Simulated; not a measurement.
**W2C (1 0 0) on alpha cristobalite (1 0 0) (film strained to the substrate, started from cuts of the bulks and a machine-learned relaxation; slabs Si24O48 and W36C18, which can lie off the formulas)**

A periodic stack without vacuum, W2C (1 0 0) on alpha cristobalite (1 0 0) (film strained to the substrate, started from cuts of the bulks and a machine-learned relaxation; slabs Si24O48 and W36C18, which can lie off the formulas): substrate slab Si24O48, film W36C18, surface cells [[0, 2], [-1, 0]] and [[0, 3], [-1, 0]], film strained by -3.0 and -0.9 %, outermost planes O/O and CW/CW as cut, which need not be the usual terminations and can put a slab off its formula.

The start was prepared with a machine-learned potential, and the result is one local minimum, with the in-plane cell held and forces under 0.04 eV/Å; the film can end far from its bulk form.

Computed with PBE (plane waves to 420 eV, PAW). Scalar-relativistic, without spin–orbit coupling; the runs are not spin-polarised. Its k-point mesh 2×5×1, Fermi–Dirac width 0.05 eV.

- interface area = 72.2 Å²
- period = 25.35 Å
- heights between the nearest atoms of the two slabs at the two interfaces = 1.22 and 1.66 Å
- Si–W contacts across the interfaces within 1.22 times the sum of covalent radii = 8, mean 2.87 Å
- O–W contacts across the interfaces within 1.22 times the sum of covalent radii = 6, mean 2.01 Å

```
CELL_PARAMETERS angstrom
     14.19324    -0.00139     0.35238
     -0.00035     5.08294     0.03465
      5.36643     1.02207    25.49866
ATOMIC_POSITIONS crystal
  Si 0.30437 0.76167 0.18568
  Si 0.83879 0.68666 0.16632
  Si 0.15889 0.25310 0.05492
  Si 0.60112 0.09488 0.06576
  Si 0.19403 0.28429 0.16482
  Si 0.71835 0.19110 0.15010
  Si 0.01952 0.78182 0.07332
  Si 0.47723 0.56623 0.09300
  O  0.39489 0.66109 0.14166
  O  0.94779 0.67767 0.12766
  O  0.21540 0.55222 0.19205
  O  0.76828 0.48277 0.14657
  O  0.20068 0.37081 0.10252
  O  0.69596 0.13049 0.09304
  O  0.27258 0.05467 0.16877
  O  0.79741 0.98213 0.16340
  O  0.10323 0.97921 0.08288
  O  0.56434 0.78312 0.08053
  O  0.42327 0.52102 0.04335
  O  0.96296 0.96446 0.03658
  O  0.06963 0.50266 0.04499
  O  0.51822 0.27713 0.10442
  O  0.08473 0.18537 0.19384
  O  0.62140 0.17965 0.19756
  Si 0.24982 0.65907 0.37222
  Si 0.73144 0.71875 0.37312
  Si 0.03720 0.11665 0.25640
  Si 0.54361 0.15951 0.25391
  Si 0.13624 0.16302 0.34725
  Si 0.61318 0.22342 0.36036
  Si 0.90443 0.60685 0.27384
  Si 0.41338 0.65048 0.27367
  O  0.35874 0.61667 0.33598
  O  0.82962 0.66155 0.32915
  O  0.17275 0.45511 0.35737
  O  0.64360 0.52375 0.36855
  O  0.12601 0.14005 0.28640
  O  0.59520 0.22416 0.30124
  O  0.21477 0.95603 0.36089
  O  0.70056 0.02286 0.36483
  O  0.99283 0.81999 0.26241
  O  0.50279 0.85882 0.26464
  O  0.33470 0.76386 0.24190
  O  0.84705 0.61275 0.22632
  O  0.94951 0.31572 0.27880
  O  0.45590 0.36659 0.25281
  O  0.02747 0.10400 0.38192
  O  0.51631 0.13986 0.40479
  Si 0.14040 0.69451 0.56735
  Si 0.68898 0.64391 0.56827
  Si 0.95518 0.08093 0.43978
  Si 0.44900 0.08266 0.46365
  Si 0.04237 0.18909 0.53787
  Si 0.57346 0.12442 0.55237
  Si 0.83036 0.56832 0.46312
  Si 0.31716 0.57821 0.47846
  O  0.25180 0.60751 0.53807
  O  0.78676 0.54049 0.52688
  O  0.06833 0.49354 0.54414
  O  0.60099 0.42740 0.56263
  O  0.01386 0.17114 0.48208
  O  0.50985 0.12549 0.50868
  O  0.13170 0.99296 0.53981
  O  0.66468 0.92606 0.53772
  O  0.92092 0.77541 0.45107
  O  0.40957 0.78081 0.46809
  O  0.25337 0.62574 0.43409
  O  0.74935 0.67329 0.43224
  O  0.86452 0.27900 0.44166
  O  0.35781 0.27936 0.47376
  O  0.94715 0.08165 0.58543
  O  0.51022 0.98018 0.61024
  W  0.26382 0.03693 0.67142
  W  0.58963 0.01251 0.66871
  W  0.93479 0.03495 0.65854
  W  0.36873 0.68036 0.78518
  W  0.70298 0.68039 0.78231
  W  0.03700 0.67116 0.78619
  W  0.19985 0.00303 0.78410
  W  0.53163 0.00230 0.78413
  W  0.86566 0.99542 0.78324
  W  0.40853 0.72433 0.66226
  W  0.73018 0.68580 0.66359
  W  0.07432 0.70382 0.66856
  W  0.22580 0.51087 0.72445
  W  0.55795 0.50504 0.72443
  W  0.88799 0.50773 0.72473
  W  0.39385 0.20489 0.72833
  W  0.73026 0.19441 0.72439
  W  0.06169 0.19409 0.72504
  C  0.14459 0.85289 0.72215
  C  0.47189 0.84795 0.72202
  C  0.81424 0.85323 0.71468
  C  0.34263 0.37718 0.66174
  C  0.67064 0.33891 0.65828
  C  0.00156 0.37015 0.66433
  C  0.28188 0.34497 0.78636
  C  0.61761 0.34057 0.78370
  C  0.95021 0.33523 0.78448
  W  0.17223 0.49426 0.84567
  W  0.50784 0.48640 0.84492
  W  0.83959 0.48398 0.84337
  W  0.27754 0.14537 0.96210
  W  0.61584 0.14810 0.96287
  W  0.94983 0.08655 0.96830
  W  0.13940 0.46711 0.96147
  W  0.46913 0.47510 0.97122
  W  0.80727 0.43306 0.95637
  W  0.34381 0.17187 0.84614
  W  0.67951 0.15798 0.84152
  W  0.01130 0.15807 0.84433
  W  0.14754 0.96921 0.90564
  W  0.48151 0.97628 0.90305
  W  0.81261 0.95671 0.90312
  W  0.32321 0.66565 0.90342
  W  0.65198 0.65335 0.90366
  W  0.98432 0.64400 0.90386
  C  0.06152 0.30327 0.91081
  C  0.40128 0.32117 0.91149
  C  0.73014 0.30286 0.90477
  C  0.25827 0.83245 0.84502
  C  0.59229 0.82561 0.84353
  C  0.92542 0.82199 0.84381
  C  0.21221 0.79941 0.96821
  C  0.54296 0.81273 0.96330
  C  0.86865 0.77509 0.96544
```
